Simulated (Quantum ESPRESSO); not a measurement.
**Quantum ESPRESSO run on Nb6OsAu (Pm-3, 8 atoms in the cell): self-consistent single point**

Computed with LDA (PZ), GBRV 1.5 ultrasoft (LDA) pseudopotentials (plane waves; Quantum ESPRESSO 7.5).

Input as run:

```fortran
&control
   calculation = 'scf',
   prefix = 'run',
   outdir = './out',
   pseudo_dir = './',
   tprnfor = .true.,
   tstress = .true.,
/
&system
   ibrav = 1,
   A = 5.178111000,
   nat = 8,
   ntyp = 3,
   ecutwfc = 40,
   ecutrho = 320,
   occupations = 'smearing',
   smearing = 'gauss',
   degauss = 0.0073499,
/
&electrons
   conv_thr = 1.0d-10,
   mixing_beta = 0.5,
/
ATOMIC_SPECIES
Nb    92.9064  nb_lda_v1.uspp.F.UPF
Os   190.2300  os_lda_v1.2.uspp.F.UPF
Au   196.9666  au_lda_v1.uspp.F.UPF
ATOMIC_POSITIONS angstrom
Nb    0.000000000    2.589055500    3.909422024
Nb    0.000000000    2.589055500    1.268688976
Nb    3.909422024    0.000000000    2.589055500
Nb    1.268688976    0.000000000    2.589055500
Nb    2.589055500    3.909422024    0.000000000
Nb    2.589055500    1.268688976    0.000000000
Os    0.000000000    0.000000000    0.000000000
Au    2.589055500    2.589055500    2.589055500
K_POINTS automatic
5 5 5  0 0 0
```

Output, abridged:

```
     G-vector sticks info
     --------------------
     sticks:   dense  smooth     PW     G-vecs:    dense   smooth      PW
     Sum        2441    1217    349                90687    31967    4945

     bravais-lattice index     =            1
     lattice parameter (alat)  =       9.7852  a.u.
     unit-cell volume          =     936.9376 (a.u.)^3
     number of atoms/cell      =            8
     number of atomic types    =            3
     number of electrons       =       105.00
     number of Kohn-Sham states=           64
     kinetic-energy cutoff     =      40.0000  Ry
     charge density cutoff     =     320.0000  Ry
     scf convergence threshold =      1.0E-10
     mixing beta               =       0.5000
     number of iterations used =            8  plain     mixing
     Exchange-correlation= SLA  PZ   NOGX NOGC
                           (   1   1   0   0   0   0   0)

     crystal axes: (cart. coord. in units of alat)
               a(1) = (   1.000000   0.000000   0.000000 )
               a(2) = (   0.000000   1.000000   0.000000 )
               a(3) = (   0.000000   0.000000   1.000000 )

     reciprocal axes: (cart. coord. in units 2 pi/alat)
               b(1) = (  1.000000  0.000000  0.000000 )
               b(2) = (  0.000000  1.000000  0.000000 )
               b(3) = (  0.000000  0.000000  1.000000 )

     ./nb_lda_v1.uspp.F.UPF
     Pseudo is Ultrasoft + core correction, Zval = 13.0
     Using radial grid of  887 points,  6 beta functions with:
     Q(r) pseudized with  6 coefficients,  rinner =    1.000   1.000   1.000
                                                       1.000   1.000

     ./os_lda_v1.2.uspp.F.UPF
     Pseudo is Ultrasoft + core correction, Zval = 16.0
     Using radial grid of  983 points,  8 beta functions with:
     Q(r) pseudized with  8 coefficients,  rinner =    1.150   1.150   1.150
                                                       1.150   1.150   1.150
                                                       1.150

     ./au_lda_v1.uspp.F.UPF
     Pseudo is Ultrasoft + core correction, Zval = 11.0
     Using radial grid of  985 points,  7 beta functions with:
     Q(r) pseudized with  6 coefficients,  rinner =    1.900   1.900   1.900
                                                       1.900   1.900   1.900
                                                       1.900

     atomic species   valence    mass     pseudopotential
     Nb               13.00    92.90640     Nb( 1.00)
     Os               16.00   190.23000     Os( 1.00)
     Au               11.00   196.96660     Au( 1.00)

     24 Sym. Ops., with inversion, found

   Cartesian axes

     site n.     atom                  positions (alat units)
         1        Nb     tau(   1) = (   0.0000000   0.5000000   0.7549900  )
         2        Nb     tau(   2) = (   0.0000000   0.5000000   0.2450100  )
         3        Nb     tau(   3) = (   0.7549900   0.0000000   0.5000000  )
         4        Nb     tau(   4) = (   0.2450100   0.0000000   0.5000000  )
         5        Nb     tau(   5) = (   0.5000000   0.7549900   0.0000000  )
         6        Nb     tau(   6) = (   0.5000000   0.2450100   0.0000000  )
         7        Os     tau(   7) = (   0.0000000   0.0000000   0.0000000  )
         8        Au     tau(   8) = (   0.5000000   0.5000000   0.5000000  )

     number of k points=    11  Gaussian smearing, width (Ry)=  0.0073
                       cart. coord. in units 2pi/alat
        k(    1) = (   0.0000000   0.0000000   0.0000000), wk =   0.0160000
        k(    2) = (   0.0000000   0.0000000   0.2000000), wk =   0.0960000
        k(    3) = (   0.0000000   0.0000000   0.4000000), wk =   0.0960000
   [... 8 lines left out ...]

     Dense  grid:    90687 G-vectors     FFT dimensions: (  60,  60,  60)

     Smooth grid:    31967 G-vectors     FFT dimensions: (  40,  40,  40)

     Initial potential from superposition of free atoms

     starting charge     104.4869, renormalised to     105.0000

     negative rho (up, down):  1.613E-01 0.000E+00

     Self-consistent Calculation

     iteration #  1     ecut=    40.00 Ry     beta= 0.50
     Davidson diagonalization with overlap
     ethr =  1.00E-02,  avg # of iterations =  2.0

     negative rho (up, down):  1.490E-01 0.000E+00

     total energy              =   -1019.93771699 Ry
     estimated scf accuracy    <       4.65687017 Ry

     iteration #  2     ecut=    40.00 Ry     beta= 0.50
     Davidson diagonalization with overlap
     ethr =  4.44E-03,  avg # of iterations =  5.1

     negative rho (up, down):  1.621E-01 0.000E+00

     total energy              =   -1020.31287904 Ry
     estimated scf accuracy    <      21.81415759 Ry

     iteration #  3     ecut=    40.00 Ry     beta= 0.50
     Davidson diagonalization with overlap
     ethr =  4.44E-03,  avg # of iterations =  5.5

     negative rho (up, down):  1.610E-01 0.000E+00

     total energy              =   -1022.25853806 Ry
     estimated scf accuracy    <       0.67931928 Ry

   [... 10 blocks of this kind left out ...]

     iteration # 14     ecut=    40.00 Ry     beta= 0.50
     Davidson diagonalization with overlap
     ethr =  2.38E-13,  avg # of iterations =  3.9

     negative rho (up, down):  1.664E-01 0.000E+00

     total energy              =   -1022.36291494 Ry
     estimated scf accuracy    <          2.2E-10 Ry

     iteration # 15     ecut=    40.00 Ry     beta= 0.50
     Davidson diagonalization with overlap
     ethr =  2.14E-13,  avg # of iterations =  2.1

     negative rho (up, down):  1.664E-01 0.000E+00

     End of self-consistent calculation

          k = 0.0000 0.0000 0.0000 (  3959 PWs)   bands (ev):

   -67.4510 -36.1998 -36.1059 -36.1059 -35.8275 -35.8275 -35.8275 -26.7381
   -26.7381 -26.7381 -13.2608 -13.2608 -13.0771 -12.4847 -12.4847 -12.4847
   -12.0658 -12.0658 -12.0658 -12.0223 -12.0223 -12.0223 -11.9107 -11.9107
   -11.9107 -11.1356 -11.1356 -11.1356  11.0063  12.8710  12.8710  13.2818
    13.2818  13.2818  13.6350  15.1248  15.1248  15.2456  15.2456  15.2456
    15.9998  16.0836  16.0836  16.0836  16.3365  16.3365  16.3365  16.8571
    17.1758  17.1758  17.6452  17.6452  17.6452  19.0957  19.0957  19.4800
    19.4800  19.4800  20.8804  20.8804  20.8804  21.9675  21.9675  22.6295

          k = 0.0000 0.0000 0.2000 (  3976 PWs)   bands (ev):

   -67.4510 -36.1860 -36.1128 -36.0864 -35.8559 -35.8276 -35.8275 -26.7385
   -26.7381 -26.7370 -13.2529 -13.1977 -12.9841 -12.4835 -12.4782 -12.4369
   -12.1070 -12.0946 -12.0656 -12.0545 -11.9859 -11.9822 -11.9224 -11.9223
   -11.9103 -11.3468 -11.1363 -11.1361  11.3028  12.7997  12.9721  13.1221
    13.2699  13.3033  13.4277  14.7880  15.0972  15.2791  15.3647  15.6808
    15.8748  15.8762  16.0759  16.2813  16.3844  16.4249  16.5344  17.0313
    17.2022  17.2877  17.5572  17.5829  18.0684  18.8560  19.2420  19.2946
    19.4383  19.5232  20.9273  21.0282  21.3214  21.6048  21.6543  22.3886

   [... 9 blocks of this kind left out ...]

     the Fermi energy is    18.5014 ev

!    total energy              =   -1022.36291494 Ry
     estimated scf accuracy    <          2.0E-12 Ry
     smearing contrib. (-TS)   =      -0.00221627 Ry
     internal energy E=F+TS    =   -1022.36069868 Ry

     The total energy is F=E-TS. E is the sum of the following terms:
     one-electron contribution =    -127.48410672 Ry
     hartree contribution      =     127.96594207 Ry
     xc contribution           =    -209.18903716 Ry
     ewald contribution        =    -813.65349687 Ry

     convergence has been achieved in  15 iterations

     negative rho (up, down):  1.664E-01 0.000E+00

     Forces acting on atoms (cartesian axes, Ry/au):

     atom    1 type  1   force =     0.00000000    0.00000000    0.00232103
     atom    2 type  1   force =     0.00000000    0.00000000   -0.00232103
     atom    3 type  1   force =     0.00232103    0.00000000    0.00000000
     atom    4 type  1   force =    -0.00232103    0.00000000    0.00000000
     atom    5 type  1   force =     0.00000000    0.00232103    0.00000000
     atom    6 type  1   force =     0.00000000   -0.00232103    0.00000000
     atom    7 type  2   force =     0.00000000    0.00000000    0.00000000
     atom    8 type  3   force =     0.00000000    0.00000000    0.00000000

     Total force =     0.005685     Total SCF correction =     0.000002

     negative rho (up, down):  1.664E-01 0.000E+00
          total   stress  (Ry/bohr**3)                   (kbar)     P=      -87.88
  -0.00059737   0.00000000   0.00000000          -87.88        0.00        0.00
   0.00000000  -0.00059737   0.00000000            0.00      -87.88        0.00
   0.00000000   0.00000000  -0.00059737            0.00        0.00      -87.88

   JOB DONE.
```

The run converged in 15 iterations.

The starting cell comes from a database of computed structures (which also holds hypothetical and non-ambient phases and stackings), without a prior relaxation at this level. Its lattice was rescaled by a random factor within 2.5 % of one. Spin polarisation is off. With a pressure of about -9 GPa the cell is away from its equilibrium volume at this level.

Cost on one core of a shared machine: roughly 3 min.
